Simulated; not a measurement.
Sn on the 1x1 (0001) surface of hcp Ti, one in a 2x2 cell, energies for each (29.9 Å²). Energies are against an atom of beta tin, without zero-point or thermal terms; each row is named by its start.

All values below come from PBE (plane waves to 420 eV, PAW).

Model: 17-atom slab, 6.8 Å thick at the start under the adsorbate (thin: gaps and levels are the slab's own), 6x6x1 mesh, Fermi-Dirac 0.1 eV, dipole correction, 8 atoms held, the rest relaxed; each run with such symmetry as its start has; spin where the adsorbate may keep a moment, no spin-orbit, no U, no dispersion correction.

A negative adsorption energy means that the adsorbate is more stable on the surface than in its reference. Starts that drift may end in the same place. Heights count from the host atoms within 0.3 Å of the top one.

```tsv
starting site	E_ads (eV)	height (Å)	nearest host atom (Å)	bonded to	Δ work function (eV)	lateral drift (Å)	moment (μB)
top Ti	-0.88	2.19	Ti 2.60	Ti	0.04	0.0	0.0
hollow Ti-Ti-Ti	-0.90	2.26	Ti 2.85	3 Ti	0.29	0.0	–
hollow Ti-Ti-Ti over Ti at depth 2.2 Å	-1.07	2.25	Ti 2.83	3 Ti	0.24	0.0	–
bridge Ti-Ti (span 2.9 Å)	-1.07	2.25	Ti 2.83	3 Ti	0.23	0.9	–
```
